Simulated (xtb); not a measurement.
xtb 6.7.1, GFN1-xTB: Cu(Br)(hfac)(tmeda), charge 0, multiplicity 2, 40 atoms. The geometry is a generated start, not checked to be a minimum at this level.

| Property | Value |
|---|---|
| method | GFN1-xTB |
| --acc | 1 (default) |
| --etemp (K) | 300 (default) |
| detailed input (--input) | none: ANC optimiser, Lindh (1995) Hessian, microcycle=20, maxdispl=1.0, hlow=0.01 (default) |
| basis functions | 138 |
| valence electrons | 143 |

Charge 0 and multiplicity 2 are set for this test and not shown to be the ground state. GFN-xTB has no spin term: --uhf 1 sets the occupations alone.

The structure is relaxed from this start with --opt LEVEL for the levels crude, sloppy, loose, lax, normal, tight, vtight, extreme, once each. Up to the end of the extreme run atoms move by at most 1.6 Å along an axis.

**Question.** What is the loosest level that ends within 1 meV of the extreme run, and how many cycles does it take?

**Answer.** normal: 58 cycles against 101, ending 0.53 meV above.

```tsv
level	cycles	energy above the extreme run (meV)	gradient norm (eV/Å)
crude	5	55	0.32
sloppy	8	42	0.15
loose	14	30	0.10
lax	41	4.4	0.093
normal	58	0.53	0.028
tight	65	0.24	0.016
vtight	84	under 0.01	0.0019
extreme	101	—	0.0015
```
